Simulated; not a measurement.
## What isotropic strain +1.44 % does to TiTe2

Consider TiTe$_{2}$ in the CdI2 type structure (space group P-3m1, No. 164; a = 3.618 Å, c = 6.225 Å; layered, stacked along the Cartesian z axis).

One thing is altered: the cell is scaled by 1.0144 in all directions; the atoms relax in the strained cell.

Method: DFT with PBEsol-D3(BJ), PAW potentials and a 420 eV plane-wave cutoff, without spin-orbit coupling. Γ-centred 15×15×8 mesh, Fermi–Dirac width 0.05 eV.

```json
[
 {"quantity": "volume per atom", "base": "23.52 Å³", "changed": "24.55 Å³", "shift": "+1.03 Å³"},
 {"quantity": "space group", "base": "P-3m1 (No. 164)", "changed": "P-3m1 (No. 164)", "shift": "–"},
 {"quantity": "shortest interatomic distance", "base": "2.712 Å", "changed": "2.731 Å", "shift": "+0.019 Å"},
 {"quantity": "energy relative to the base (free energy F)", "base": "0 meV/atom", "changed": "+7.0 meV/atom", "shift": "+7.0 meV/atom"},
 {"quantity": "pressure (mean of the normal stresses, compression positive)", "base": "0.0 GPa", "changed": "-2.1 GPa", "shift": "-2.1 GPa"},
 {"quantity": "band gap", "base": "zero", "changed": "zero", "shift": "–"},
 {"quantity": "largest internal atomic displacement", "base": "–", "changed": "0.032 Å", "shift": "–"}
]
```

Cost of the whole job for the changed cell (relaxation, final SCF and bands): very roughly 50 core-seconds.

Stability against distortions was not tested. The final runs are not spin-polarised.
